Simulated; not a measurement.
Worked example: self-consistent single point of the (110) slab of GaCo (cut from a parent of space group no. 221; 10 atoms in the cell).

Computed with PBE, PAW files (plane waves).

The change in words: vacuum of 3 angstrom (first run: 16 Å). Reference geometry:
```
CoGa
1.0
    2.87969     0.00000     0.00000
    0.00000     4.07249     0.00000
    0.00000     0.00000    24.05320
Ga Co
5 5
Direct
  0.50000   0.09615   0.33260
  0.50000   0.59615   0.41630
  0.50000   0.09615   0.50000
  0.50000   0.59615   0.58370
  0.50000   0.09615   0.66740
  0.00000   0.59615   0.33260
  0.00000   0.09615   0.41630
  0.00000   0.59615   0.50000
  0.00000   0.09615   0.58370
  0.00000   0.59615   0.66740
```
Moments meant for the start (each program seeds them in its own way; μB, in the order of the atoms Ga Ga Ga Ga Ga Co Co Co Co Co): 0.0 0.0 0.0 0.0 0.0 3.0 3.0 3.0 3.0 3.0.

Reference input (self-consistent single point, DFT, PBE, plane waves, PAW files): kpoints.mp_grid.grid = 10 7 1; hamiltonian.xc = pbe; hamiltonian.pseudopotentials = {kind: paw} (the program's default PAW files); magnetization.spin_polarized = true; scf.occupations.method = fermi_dirac; scf.occupations.width = 0.1 eV; efield.axis = 3; efield.dipole_correction = true. This run's input differs from it in these lines:

Input:
```diff
@@ -5,14 +5,14 @@
     - [0.000000, 4.072494, 0.000000]
-    - [0.000000, 0.000000, 24.053200]
+    - [0.000000, 0.000000, 11.053204]
   atoms:
-    - { symbol: Ga, position: [0.500000, 0.096154, 0.332596] }
-    - { symbol: Ga, position: [0.500000, 0.596154, 0.416298] }
+    - { symbol: Ga, position: [0.500000, 0.096154, 0.135707] }
+    - { symbol: Ga, position: [0.500000, 0.596154, 0.317854] }
     - { symbol: Ga, position: [0.500000, 0.096154, 0.500000] }
-    - { symbol: Ga, position: [0.500000, 0.596154, 0.583702] }
-    - { symbol: Ga, position: [0.500000, 0.096154, 0.667404] }
-    - { symbol: Co, position: [0.000000, 0.596154, 0.332596], spin: 3.0 }
-    - { symbol: Co, position: [0.000000, 0.096154, 0.416298], spin: 3.0 }
+    - { symbol: Ga, position: [0.500000, 0.596154, 0.682146] }
+    - { symbol: Ga, position: [0.500000, 0.096154, 0.864293] }
+    - { symbol: Co, position: [0.000000, 0.596154, 0.135707], spin: 3.0 }
+    - { symbol: Co, position: [0.000000, 0.096154, 0.317854], spin: 3.0 }
     - { symbol: Co, position: [0.000000, 0.596154, 0.500000], spin: 3.0 }
-    - { symbol: Co, position: [0.000000, 0.096154, 0.583702], spin: 3.0 }
-    - { symbol: Co, position: [0.000000, 0.596154, 0.667404], spin: 3.0 }
+    - { symbol: Co, position: [0.000000, 0.096154, 0.682146], spin: 3.0 }
+    - { symbol: Co, position: [0.000000, 0.596154, 0.864293], spin: 3.0 }
 kpoints:
```

Output (repeated stretches shortened):

```
SCF iter   1: F=—  HF=-44541.924811 eV  |F-HF|=—  |Δ(HF+E_count)|=         —  Δρ=1.44e-1 (↑1.44e-1 ↓1.40e-1)  dr2=4.47e0  dr2_m=2.35e1  M=5.829 μB ∫|m|=6.897 μB  β_m=0.49  ethr=2.96e-3  p=0.000 e·Å  D=2.07e-13 V/Å  ΔV_dip=-0.00 eV  [...]
Mixer restart at iter 1: flushing history
all-band conjugate gradients solve this SCF's bands
efield: sawtooth ramp at fractional position 0.9500 (placed from the atoms, in the widest stretch of the axis that holds none …
   [... lines left out ...]
WARN: efield: at this solve's end the planar-averaged density reaches 3.40e0 e/Å³ inside the ramp window [0.8595, 0.1405] (bound 1e-5 e/Å³) …
SCF 1 converged in 36 iterations: F = -44547.116905 eV  dr2 = 6.84e-9
   [... lines left out ...]
WARN: the starting moments were not kept: the SCF closed with an absolute magnetisation of 1.0e-4 μB, where they sum to 15 μB in size (5 sites) …
Absolute magnetization: 0.0001 μB (∫|ρ↑−ρ↓|, with the PAW one-centre terms)
Free energy (F): -44547.116905 eV
Fermi energy:    15.037835 eV
Levels:          The Fermi level and band energies are counted from a zero that moves with the ramp; work functions are not
   [... lines left out ...]
  atom   4  Ga     0.00000000     0.00000000     0.35520166
  atom   5  Ga     0.00000000     0.00000000     0.96281243
  atom   6  Co     0.00000000     0.00000000    -0.04747112
  atom   7  Co     0.00000000     0.00000000     0.30794956
  atom   8  Co     0.00000000     0.00000000     0.00000000
  atom   9  Co     0.00000000     0.00000000    -0.30794971
  atom  10  Co     0.00000000     0.00000000     0.04746176
```

The run converged in 36 iterations. 

The starting cell comes from a database of computed structures (which also holds hypothetical and non-ambient phases and stackings), without a prior relaxation at this level. The slab is cut from that crystal, and its faces are unrelaxed. Its lattice was rescaled in the plane by a random factor within 2.5 % of one. The starting moments vanished: the run ended non-magnetic, which need not be the lowest state. With only 3 Å of vacuum the slab's electron density overlaps with that of its periodic images, so this result does not describe an isolated slab; the first run, with 16 Å, kept a total moment of 1.3 μB per cell. The program warned that a starting moment was not kept.

These are the values that this program gave, and no reference: magnetic slabs can end in a higher state.

Cost on one core of a shared machine: roughly 3 min.
